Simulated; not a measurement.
**Ni3Sn: pressure series**

The parent structure is Ni$_{3}$Sn (space group P6_3/mmc, No. 194; a = 5.231 Å, c = 4.193 Å; non-magnetic).

Cell and atoms are relaxed at each pressure.

Calculations: PBEsol/PAW, no spin-orbit coupling.

```csv
change,shortest interatomic distance,density
base,2.503 Å,9.85 g/cm³
pressure −2 GPa,2.510 Å,9.75 g/cm³
pressure −1 GPa,2.507 Å,9.80 g/cm³
pressure 0.3 GPa,2.502 Å,9.87 g/cm³
pressure 0.7 GPa,2.501 Å,?
pressure 1.5 GPa,2.498 Å,9.93 g/cm³
pressure 3 GPa,2.493 Å,10.00 g/cm³
pressure 5 GPa,2.486 Å,10.10 g/cm³
pressure 7.5 GPa,?,10.22 g/cm³
pressure 10 GPa,2.470 Å,10.33 g/cm³
```

**Question.** Some entries are withheld; estimate them.

**Answer.** 
- pressure 0.7 GPa, density: 9.89 g/cm³
- pressure 7.5 GPa, shortest interatomic distance: 2.478 Å

Load acts through the strain it causes; cell and atoms are relaxed under it. Stability against distortions was not tested. Competing high-pressure phases were not computed. Seeded moments were not kept for the base. The final runs are not spin-polarised.
